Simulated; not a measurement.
Structure of amorphous Si22O46H2 on bcc W (110) (periodic cell): The frame is taken from a snapshot of dynamics held at 1485 K (mean kinetic temperature of the stretch 1444 K), run with the CHGNet potential and a short-range wall. O atoms were pushed apart under 1.9 Å during the dynamics, to hinder bonds among them. The film was packed at a set density and make-up, and crystal atoms are held in the hot stages. The stretch lasted under a few ps.

```xyz
118
Lattice="9.5529 0.0000 0.0000 0.0000 9.0065 0.0000 0.0000 0.0000 21.6640" Properties=species:S:1:pos:R:3 pbc="T T T"
W      9.4789     8.7989     0.2881
W      1.5021     2.2087     0.6141
W      0.0413     4.3193     0.4741
W      1.6379     6.5115     0.2674
W      3.1585     8.7584    21.6444
W      4.7258     2.0019     0.4819
W      3.3647     4.3422     0.3792
W      4.5501     6.6745     0.2423
W      6.4289     0.0187     0.1972
W      7.8721     2.1851     0.4021
W      5.9656     4.2972     0.2490
W      7.7686     6.7363     0.2585
W      1.5921     0.0000     2.5516
W      0.0000     2.2516     2.5516
W      1.5921     4.5033     2.5516
W      0.0000     6.7549     2.5516
W      4.7764     0.0000     2.5516
W      3.1843     2.2516     2.5516
W      4.7764     4.5033     2.5516
W      3.1843     6.7549     2.5516
W      7.9607     0.0000     2.5516
W      6.3686     2.2516     2.5516
W      7.9607     4.5033     2.5516
W      6.3686     6.7549     2.5516
W      0.0000     0.0000     4.8033
W      1.5921     2.2516     4.8033
W      0.0000     4.5033     4.8033
W      1.5921     6.7549     4.8033
W      3.1843     0.0000     4.8033
W      4.7764     2.2516     4.8033
W      3.1843     4.5033     4.8033
W      4.7764     6.7549     4.8033
W      6.3686     0.0000     4.8033
W      7.9607     2.2516     4.8033
W      6.3686     4.5033     4.8033
W      7.9607     6.7549     4.8033
W      1.7901     8.8385     6.9500
W      0.2778     2.3292     6.9757
W      1.5485     4.6117     6.9383
W      9.1712     6.5847     7.0548
W      4.8886     0.0452     7.0265
W      3.0526     2.3136     7.2427
W      4.9691     4.4895     6.8295
W      3.5530     6.4492     7.2735
W      7.8258     8.7566     6.9701
W      6.6647     2.1668     6.9870
W      7.9504     4.5629     7.1366
W      6.3021     6.5997     7.7111
Si     2.0858     5.1260    14.9902
Si     0.1535     6.7894    19.5173
Si     5.5016     8.8888    16.4047
Si     4.6879     4.6461    19.7093
Si     1.5612     1.2121     9.1349
Si     3.6359     3.1839    10.1757
Si     4.9333     1.1789    12.2851
Si     3.5969     5.6512    12.3152
Si     0.3816     0.5222    18.6857
Si     0.1446     0.6348    13.1748
Si     8.2982     2.8495     9.7239
Si     0.8332     7.7915    15.4733
Si     1.3981     7.8236    10.9333
Si     6.5206     4.5911    17.3830
Si     2.8727     0.7162    17.1405
Si     7.4332     2.4768    12.7560
Si     9.5234     3.0396    14.4688
Si     8.5934     6.1326    10.1382
Si     3.8662     3.4705    17.0008
Si     5.8546     7.8033    13.6228
Si     7.4487     6.8589    15.9935
Si     7.7021     2.0224    16.9990
O      8.7104     3.5194    13.2004
O      1.7280     8.7628    16.5844
O      9.2566     1.5661     9.3783
O      2.0956     2.8335    10.0195
O      7.9313     6.7258    19.8288
O      8.6487     1.1954    18.1449
O      2.4930     6.9536    11.7783
O      2.5884     5.0110    13.4780
O      6.7203     0.8439    16.5073
O      4.4611     3.4083     8.8128
O      8.6121     2.5861    15.8247
O      3.0644     2.1818    16.2827
O      4.0796     4.4222    11.2270
O      1.9189     1.1245    18.5257
O      8.0094     0.9498    13.2576
O      0.6267     7.9757    18.4621
O      7.6034     2.5601    11.2015
O      5.8947     8.7882    12.2290
O      3.5022     1.1502    13.0790
O      1.9060     6.6833    15.0567
O      3.5699     3.7009    18.6394
O      4.3579     0.1365    17.4415
O      9.0324     4.2262    10.0099
O      5.0669     6.5186    13.1154
O      7.6060     3.4750    17.7357
O      7.2120     5.2440    15.9940
O      5.3590     3.6344    16.6853
O      7.0415     6.2585     9.6073
O      5.8915     2.4618    12.9510
O      7.1316     7.1819    14.4199
O      6.2519     7.5106    16.8123
O      0.2105     8.5114    12.0518
O      0.3874     8.6412    14.3290
O      0.3668     5.5327    18.6094
O      0.1900     0.7743    20.3050
O      0.8966     4.0648    15.1558
O      3.2231     4.8285    16.3120
O      0.4063     6.9924     9.9048
O      9.0025     7.1757    16.2399
O      4.4060     1.9482    10.8827
O      0.9913     1.9746    13.6296
O      5.6480     5.3905    18.5018
O      2.2437     0.0564    10.1852
O      4.8841     7.9276     8.8056
O      6.9060     3.0656     8.8712
O      5.0533     8.8813    14.8317
H      2.8363     1.6564    12.6233
H      9.4200     4.7884    18.6818
```

Level of theory: PBE, scalar-relativistic without spin-orbit coupling (plane waves to 420 eV, PAW). Sampling: a 2×2×1 Γ-centred mesh; Fermi-Dirac width 0.1 eV; no spin polarisation.

### Question
What static pressure (without the ions' kinetic part) does the frame have on this sampling and cutoff?

### Answer
-1.05 GPa

### Question
Which atoms bear the largest forces, and how large is the r.m.s. force component?

### Answer
Si60 (5.69 eV/Å along [0.17, -0.19, 0.97]), O94 (5.37 eV/Å along [-0.73, -0.58, -0.36]), O102 (5.16 eV/Å along [0.52, -0.17, -0.84]), Si67 (5.11 eV/Å along [-0.96, 0.28, 0.03]), O93 (4.96 eV/Å along [0.19, 0.98, -0.04]), Si49 (4.69 eV/Å along [0.69, -0.41, 0.60]), W40 (4.47 eV/Å along [0.88, 0.48, -0.04]), Si66 (4.32 eV/Å along [-0.29, -0.94, -0.16]). The r.m.s. component is 1.52 eV/Å.
